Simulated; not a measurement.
ZrO2 (Pnma, No. 62, 12 atoms in the cell; start mp-963; a measured phase of this formula has another space group) was calculated with r²SCAN-D4 (PAW).

Run with plane-wave cutoff 500 eV, 8×12×6 k mesh (along the axes of the cell as run), gaussian smearing 0.02 eV, scalar-relativistic PAW data made under PBE.

Cell (relaxed at this level):

ZrO2 has the orthorhombic space group Pnma (No. 62), Pearson symbol oP12. Cell: a = 5.567 Å, b = 3.342 Å, c = 6.483 Å, α = β = γ = 90.00°. Zr on 4c has 5 O at 2.140–2.166 Å and 2 O at 2.295 Å and 2 O at 2.565 Å. O1 on 4c sees 1 Zr at 2.162 Å and 2 Zr at 2.295 Å and 2 Zr at 2.565 Å. O2 on 4c has 4 Zr at 2.140–2.166 Å (tetrahedral). (Neighbours: up to the widest gap in distance over summed covalent radii, below 1.35, at either atom; cation-cation and far metal-metal contacts left out.)

### Question
Predict the band gap.

### Answer

- band gap = 3.45 eV (on the SCF k mesh)

Note: the relaxation could not lower the start's symmetry, so the cell can be a saddle point above a distorted one.

Spin–orbit coupling is not included.

Static lattice: no zero-point or thermal effects.

Computing time: about 6 core-minutes (a rough figure).

A start named mp-… is a Materials Project structure, which need not be a measured phase.
